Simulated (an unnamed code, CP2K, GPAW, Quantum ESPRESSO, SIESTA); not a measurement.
# the (100) slab of Au (cut from a parent of space group no. 225; 4 atoms in the cell) computed with different codes at matched settings

Self-consistent single point.

```yaml
crystal:
  lattice:
    - [2.96901, 0.00000, 0.00000]
    - [-2.96901, 2.96901, 0.00000]
    - [0.00000, 0.00000, 22.25690]
  atoms:
    - { symbol: Au, position: [0.00000, 0.00000, 0.45315] }
    - { symbol: Au, position: [0.00000, 0.50000, 0.35944] }
    - { symbol: Au, position: [0.00000, 0.00000, 0.64056] }
    - { symbol: Au, position: [0.00000, 0.50000, 0.54685] }
```

All programs got the same cell, k-point mesh and kind of occupations (in the unnamed code's words: kpoints.mp_grid.grid = 10 10 1; scf.occupations.method = gaussian; scf.occupations.width = 0.136 eV); potentials, basis and cutoffs are each program's usual ones.

```tsv
code	model	largest force (eV/Å)	k-points	cutoff
GPAW	PBE, GPAW PAW datasets PBE (gpaw-data 1.0.1)	0.198	31	550 eV
SIESTA	GGA PBE, numerical atomic orbitals TZP, PseudoDojo PBE standard norm-conserving potentials (rewritten from UPF to PSML)	0.558	56	grid 300 Ry
CP2K	PBE, GPW, DZVP-MOLOPT-SR-GTH basis, GTH-PBE potentials (GTH_POTENTIALS)	0.049	52	grid 500 Ry
unnamed code	PBE, PAW files	0.287	21	420 eV
Quantum ESPRESSO	PBE, SSSP 1.1.2 efficiency (PBE) pseudopotentials	0.320	21	60 Ry
```

Size of the force on each atom (eV/Å): Sizes of forces hide their directions.

| code | Au1 | Au2 | Au3 | Au4 |
|---|---|---|---|---|
| GPAW | 0.078 | 0.198 | 0.198 | 0.078 |
| SIESTA | 0.137 | 0.558 | 0.558 | 0.137 |
| CP2K | 0.049 | 0.007 | 0.007 | 0.049 |
| unnamed code | 0.074 | 0.287 | 0.287 | 0.074 |
| Quantum ESPRESSO | 0.068 | 0.320 | 0.320 | 0.068 |

The spread over the programs that give each value: largest force within 0.509 eV/Å.

The starting cell comes from a database of computed structures (which also holds hypothetical and non-ambient phases and stackings), without a prior relaxation at this level. The slab is cut from that crystal, and its faces are unrelaxed. Its lattice was rescaled in the plane by a random factor within 2.5 % of one. On the unnamed code's run: Spin-orbit coupling is off.

### Question
Why do the programs differ, and what cannot be compared?

### Answer
Differences of this kind can come from the potentials, where these differ, and from what each basis and cutoff leave unconverged. The valence holds different numbers of electrons (GPAW 44, SIESTA 76, CP2K 44, the unnamed code 76, Quantum ESPRESSO 76). The zero of total energies and Fermi levels follows the potentials and each program's conventions, so they are not compared here. SIESTA and CP2K use small atom-centred bases, whose incompleteness enters pressures, forces and empty levels differently from a plane-wave cutoff. The programs reduce the same mesh by symmetry to different extents, which changes the work and not the result. In the force vectors, GPAW, SIESTA and CP2K lie more than 0.08 eV/Å from the median of the plane-wave programs.

Left out of this page: ABINIT and FLEUR (failed or unconverged); Elk (not drawn, or without a comparable value).

Keys are those of the unnamed code.
